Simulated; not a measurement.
Terminations of the (111) surface of fcc Rh, measured from the surface 'clean 1x1'. Atoms come from or go to: Ag: fcc Ag, Au: fcc Au, Bi: rhombohedral Bi, Cr: bcc Cr, antiferromagnetic, Ge: germanium, Mg: hcp Mg, N: ½ N2(g), Nb: bcc Nb, Rh: fcc Rh, Sb: rhombohedral Sb, Y: hcp Y, Zn: hcp Zn. ΔE is the energy of forming the row's surface from that one (negative: more stable at these reservoirs); the vacuum level's shift is aligned on the shared bottom. No zero-point or thermal terms. These are constructed structures in small cells; real faces may alloy, dewet or reconstruct in larger ones, and not all known structures of the face are among them. Slabs of about 11 Å, Fermi-Dirac smearing of 0.1 eV. Bottom of the slabs: a bare face, its two planes held. Relaxed from the named starts with such symmetry as they have, on meshes of like density; energies extrapolated to zero smearing; spin only where a row says so; no spin-orbit coupling, no U. Brackets mark spin-polarised runs, whose order is one that fits the cell. The Cr layer lost its starting moment and ended non-magnetic; antiferromagnetic orders within the layer need a larger cell, weren't tried and may lie lower. A dash marks a value that is undefined for that row (no clear gap, or no work function of a gapped slab) or was not read reliably on its mesh.

The numbers are results of PBE (plane waves to 420 eV, PAW), not measurements.

```tsv
surface	atoms added per 1x1	ΔE per 1x1 (eV)	shift of the vacuum level (eV)	work function (eV)
(√3x√3)R30° surface alloy, Y on one Rh site of the top plane	-0.333 Rh, +0.333 Y	-0.82	-2.11	3.04
(√3x√3)R30° layer of Bi, one a cell, on the site that continues the host's stacking	+0.333 Bi	-0.53	-1.24	3.91
one row in 3 of the top plane missing	-0.333 Rh	0.33	-0.46	4.68
a pseudomorphic layer of Mg in the host's stacking	+1 Mg	-0.43	-1.03	4.12
(√3x√3)R30° surface alloy, Sb on one Rh site of the top plane	-0.333 Rh, +0.333 Sb	-0.63	-0.60	4.55
a pseudomorphic layer of Cr in the other hollow [spin start, no net moment]	+1 Cr	___	-0.32	4.84
(√3x√3)R30° layer of N, one a cell, on the site that continues the host's stacking	+0.333 N	-0.05	0.67	5.82
a layer of Nb in place of the third plane	+1 Nb, -1 Rh	___	0.04	5.24
a layer of Ge in place of the second plane	+1 Ge, -1 Rh	-0.42	-0.50	4.59
a layer of Au in place of the third plane	+1 Au, -1 Rh	0.50	0.16	5.24
a layer of Zn in place of the third plane	-1 Rh, +1 Zn	-0.37	0.10	5.22
a layer of Ag in place of the second plane	+1 Ag, -1 Rh	___	0.33	5.48
```

Q: Fill in the missing entries.

A: 
- a pseudomorphic layer of Cr in the other hollow [spin start, no net moment], ΔE per 1x1 (eV): 0.46
- a layer of Nb in place of the third plane, ΔE per 1x1 (eV): -0.21
- a layer of Ag in place of the second plane, ΔE per 1x1 (eV): 0.57
